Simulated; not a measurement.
Start from HgS in the zinc blende structure (space group F-43m, No. 216; a = 5.812 Å).

Computed with plane-wave PAW DFT at the LDA level (unnamed code 420 eV), scalar-relativistic without spin-orbit coupling.

Before the change:

```
Property               Value
-------------------  -------
Lattice parameter a  5.812 Å
```

It is then changed as follows: cell and atoms relaxed at a pressure of 22.5 GPa.

**Question.** How does this affect the lattice parameter a?

**Answer.** The lattice parameter a drops by 0.381 Å, from 5.812 Å to 5.431 Å.

Both cells come out without a gap at this level and were solved on a 10 × 10 × 10 k-mesh. Load acts through the strain it causes; cell and atoms are relaxed under it. Stability against distortions was not tested. Tetrahedral semiconductors of this kind turn to denser phases somewhere between about 1 and 50 GPa; those were not computed, so compressed cells here can lie past the real transition. All final runs are without spin polarisation.
